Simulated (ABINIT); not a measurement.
# Input and output of a self-consistent single point for CdIn2O4 (P1, 14 atoms in the cell) (ABINIT)

Computed with PBE, PAW (JTH v2.0 PBE PAW) (plane waves; ABINIT).

This input was run:

```
# CdIn2O4, JTH v2.0 PBE PAW
pp_dirpath "./"
pseudos "Cd.GGA_PBE-JTH.xml, In.GGA_PBE-JTH.xml, O.GGA_PBE-JTH.xml"
acell 12.3228417362 12.3228417362 12.3228417362
rprim
         0.0000000000    0.7071067812    0.7071067812
         0.7071067812    0.0000000000    0.7071067812
         0.7071067812    0.7071067812    0.0000000000
natom 14
ntypat 3
znucl 48 49 8
typat 1 1 2 2 2 2 3 3 3 3 3 3 3 3
xred
         0.2594500000    0.2392630000    0.2403970000
         0.9793560000    0.9930170000    0.0197600000
         0.1306440000    0.6198900000    0.6398420000
         0.6296770000    0.6046850000    0.1241700000
         0.6309720000    0.1275470000    0.6191840000
         0.6130410000    0.6215740000    0.6380870000
         0.8652660000    0.8499590000    0.8621370000
         0.8451280000    0.3956130000    0.3861520000
         0.8421920000    0.8690470000    0.4254290000
         0.3865210000    0.8377480000    0.3836050000
         0.4095670000    0.8826880000    0.8511920000
         0.4039020000    0.3911250000    0.3817310000
         0.8531240000    0.4373630000    0.8544220000
         0.4011610000    0.3804800000    0.8238900000
ecut 24
pawecutdg 48
pawovlp -1
pawxcdev 0
occopt 3
tsmear 0.02 eV
nband 77
kptopt 1
ngkpt 3 3 3
nshiftk 1
shiftk 0 0 0
nstep 100
toldfe 1.0e-09
prtwf 0
prtden 0
prtvol 1
```

The program printed (abridged):

```
 Symmetries : space group P1 (#  1); Bravais aP (primitive triclinic)

 -outvars: echo values of preprocessed input variables --------
            acell      1.2322841736E+01  1.2322841736E+01  1.2322841736E+01 Bohr
             ecut      2.40000000E+01 Hartree
              ixc     -101130
         kptrlatt        3    0    0      0    3    0      0    0    3
          kptrlen      3.69685252E+01
            natom          14
            nband          77
            ngfft          60      60      60
          ngfftdg          80      80      80
             nkpt          14
            nstep         100
             nsym           1
           ntypat           3
           occopt           3
        pawecutdg      4.80000000E+01 Hartree
          pawovlp     -1.0000000000E+00
         pawxcdev           0
            rprim      0.0000000000E+00  7.0710678120E-01  7.0710678120E-01
                       7.0710678120E-01  0.0000000000E+00  7.0710678120E-01
                       7.0710678120E-01  7.0710678120E-01  0.0000000000E+00
          spgroup           1
           toldfe      1.00000000E-09 Hartree
           tsmear      7.34986508E-04 Hartree
            typat      1  1  2  2  2  2  3  3  3  3  3  3  3  3
           useylm           1
             xred      2.5945000000E-01  2.3926300000E-01  2.4039700000E-01
                       9.7935600000E-01  9.9301700000E-01  1.9760000000E-02
                       1.3064400000E-01  6.1989000000E-01  6.3984200000E-01
                       6.2967700000E-01  6.0468500000E-01  1.2417000000E-01
                       6.3097200000E-01  1.2754700000E-01  6.1918400000E-01
                       6.1304100000E-01  6.2157400000E-01  6.3808700000E-01
                       8.6526600000E-01  8.4995900000E-01  8.6213700000E-01
                       8.4512800000E-01  3.9561300000E-01  3.8615200000E-01
   [... lines left out ...]
                       8.5312400000E-01  4.3736300000E-01  8.5442200000E-01
                       4.0116100000E-01  3.8048000000E-01  8.2389000000E-01
            znucl       48.00000   49.00000    8.00000

== DATASET  1 ==================================================================

 Real(R)+Recip(G) space primitive vectors, cartesian coordinates (Bohr,Bohr^-1):
 R(1)=  0.0000000  8.7135650  8.7135650  G(1)= -0.0573818  0.0573818  0.0573818
 R(2)=  8.7135650  0.0000000  8.7135650  G(2)=  0.0573818 -0.0573818  0.0573818
 R(3)=  8.7135650  8.7135650  0.0000000  G(3)=  0.0573818  0.0573818 -0.0573818
 Unit cell volume ucvol=  1.3231760E+03 bohr^3
 Angles (23,13,12)=  6.00000000E+01  6.00000000E+01  6.00000000E+01 degrees

 Coarse grid specifications (used for wave-functions):

 getcut: wavevector=  0.0000  0.0000  0.0000  ngfft=  60  60  60
         ecut(hartree)=     24.000   => boxcut(ratio)=   2.20785

 Fine grid specifications (used for densities):

 getcut: wavevector=  0.0000  0.0000  0.0000  ngfft=  80  80  80
         ecut(hartree)=     48.000   => boxcut(ratio)=   2.08158

   2.36830201E+04                                ecore*ucvol(ha*bohr**3)

_setup2: Arith. and geom. avg. npw (full set) are    7437.370    7437.335
--- !BeginCycle
solver: {iscf: 17, nstep: 100, nline: 4, wfoptalg: 10, }
tolerances: {toldfe: 1.00E-09, }
...

     iter   Etot(hartree)      deltaE(h)  residm     nres2
 ETOT  1  -456.40278646845    -4.564E+02 1.970E-01 2.005E+02
 ETOT  2  -456.65742423966    -2.546E-01 8.049E-02 2.881E+03
 ETOT  3  -456.73352208194    -7.610E-02 7.234E-02 1.353E+04
 ETOT  4  -456.54809350939     1.854E-01 5.191E-02 8.939E+00
 ETOT  5  -456.54703729197     1.056E-03 1.289E-02 1.542E+00
 ETOT  6  -456.54654725234     4.900E-04 2.224E-02 2.703E-01
   [... 17 lines left out ...]
 ETOT 24  -456.54786737960    -4.155E-09 3.803E-04 1.471E-08
 ETOT 25  -456.54786738166    -2.060E-09 2.379E-04 3.489E-08
 ETOT 26  -456.54786738268    -1.017E-09 2.514E-04 6.989E-10
 ETOT 27  -456.54786738319    -5.134E-10 1.536E-04 1.516E-08
 ETOT 28  -456.54786738345    -2.567E-10 2.147E-04 9.164E-10
 At SCF step   28, etot is converged :
  for the second time, diff in etot=  2.567E-10 < toldfe=  1.000E-09

 Cartesian components of stress tensor (hartree/bohr^3)
  sigma(1 1)= -2.51550353E-04  sigma(3 2)=  2.53749530E-05
  sigma(2 2)= -1.50794695E-04  sigma(3 1)=  5.22693988E-06
  sigma(3 3)= -2.29981657E-04  sigma(2 1)= -1.61998911E-05

 ----iterations are completed or convergence reached----

 reduced coordinates (array xred) for   14 atoms
       0.259450000000      0.239263000000      0.240397000000
       0.979356000000      0.993017000000      0.019760000000
       0.130644000000      0.619890000000      0.639842000000
       0.629677000000      0.604685000000      0.124170000000
       0.630972000000      0.127547000000      0.619184000000
       0.613041000000      0.621574000000      0.638087000000
       0.865266000000      0.849959000000      0.862137000000
       0.845128000000      0.395613000000      0.386152000000
       0.842192000000      0.869047000000      0.425429000000
       0.386521000000      0.837748000000      0.383605000000
       0.409567000000      0.882688000000      0.851192000000
       0.403902000000      0.391125000000      0.381731000000
       0.853124000000      0.437363000000      0.854422000000
       0.401161000000      0.380480000000      0.823890000000
 cartesian forces (eV/Angstrom) at end:
    1      0.61329905223624     0.16812954213816     0.08196299591462
    2     -0.28078806675726     0.05255321675582     0.55151476957763
    3     -0.75296878115573    -1.50600255097573     0.27844117679383
    4      1.91261507740113    -0.30710628965077     1.32524898446615
    5     -0.41253334831056     0.51882799093991    -0.13825665888897
    6     -0.02538549348154    -0.67146742779031     1.48424494518965
    7      0.93629497063626     0.25260840459776     0.40617369608814
    8     -0.23498544603726     0.06643299190013    -0.12979209327529
    9     -0.93377375406680     0.26172801315554     0.45198121330999
   10     -0.22316160665005     0.29542359265118    -0.23530307184181
   11      0.25415080440040     0.04481011543914    -1.12129015681567
   [... lines left out ...]
 Fermi (or HOMO) energy (hartree) =   0.16006   Average Vxc (hartree)=  -0.38596
   [... lines left out ...]
   2.00000    2.00000    2.00000    2.00000    2.00000    2.00000    2.00000    2.00000
   2.00000    2.00000    2.00000    2.00000    2.00000    2.00000    2.00000    2.00000
   2.00000    2.00000    2.00000    2.00000    2.00000    2.00000    2.00000    2.00000
   2.00000    2.00000    2.00000    2.00000    2.00000    2.00000    0.00000    0.00000
   0.00000    0.00000    0.00000    0.00000    0.00000    0.00000    0.00000    0.00000
   0.00000    0.00000    0.00000    0.00000    0.00000
 prteigrs : prtvol=0 or 1, do not print more k-points.

--- !EnergyTerms
comment             : Components of total free energy in Hartree
kinetic             :  1.43121171368547E+02
hartree             :  1.38654737821767E+02
xc                  : -6.03338763917846E+01
Ewald energy        : -3.45908767964352E+02
psp_core            :  1.78986167301628E+01
local_psp           : -4.05462644921808E+02
spherical_terms     :  5.54829110565396E+01
internal            : -4.56547852300927E+02
'-kT*entropy'       : -1.59777049511280E-12
total_energy        : -4.56547852300929E+02
total_energy_eV     : -1.24232988594192E+04
...

-Cartesian components of stress tensor (GPa)         [Pressure=  6.2012E+00 GPa]
- sigma(1 1)= -7.40086566E+00  sigma(3 2)=  7.46556766E-01
- sigma(2 2)= -4.43653235E+00  sigma(3 1)=  1.53781855E-01
- sigma(3 3)= -6.76629281E+00  sigma(2 1)= -4.76617170E-01

 Calculation completed.
```

The run converged in 28 iterations.

The starting cell comes from a database of computed structures (which also holds hypothetical and non-ambient phases and stackings), without a prior relaxation at this level. Its atoms were displaced at random from the sites of space group no. 227. The pressure of about 6 GPa is that of the displaced geometry, so it doesn't by itself show how far the undisplaced crystal is from its equilibrium volume at this level. Forces in this geometry exceed 1 eV/Å.

Cost on one core of a shared machine: roughly 25 min.
